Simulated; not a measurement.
The structure below was relaxed with PBEsol, no spin-orbit coupling.

Space group I-42d (No. 122); a = 6.614 Å, b = 6.614 Å, c = 6.792 Å, α = 90.00°, β = 90.00°, γ = 90.00°

```csv
atom,site,symmetry,x,y,z
Si,4a,-4..,0.0000,0.0000,0.0000
Ga,4b,-4..,0.0000,0.0000,0.5000
S,8d,.2.,0.2500,0.2979,0.3750
```

### Question
Write out a cell with all atoms.

### Answer
```xyz
16
Lattice="6.6144 0.0000 0.0000 0.0000 6.6144 0.0000 0.0000 0.0000 6.7918" Properties=species:S:1:pos:R:3 pbc="T T T"
Si     0.0000     3.3072     1.6980
Si     0.0000     0.0000     0.0000
Ga     3.3072     0.0000     1.6980
Ga     0.0000     0.0000     3.3959
S      1.6536     1.3365     5.9428
S      1.6536     1.9707     2.5469
S      1.9707     4.9608     4.2449
S      1.3365     4.9608     0.8490
Si     3.3072     0.0000     5.0939
Si     3.3072     3.3072     3.3959
Ga     0.0000     3.3072     5.0939
Ga     3.3072     3.3072     0.0000
S      4.9608     4.6437     2.5469
S      4.9608     5.2779     5.9428
S      5.2779     1.6536     0.8490
S      4.6437     1.6536     4.2449
```
This is the conventional cell.

Stability against distortions was not tested. The final runs are not spin-polarised. The cell was made from GaAgS2 by this change: Ag → Si; the result is a hypothetical phase, not in the database extracts checked. GaSiS2 changed shape or symmetry markedly on relaxing and may have left the parent's structure type.
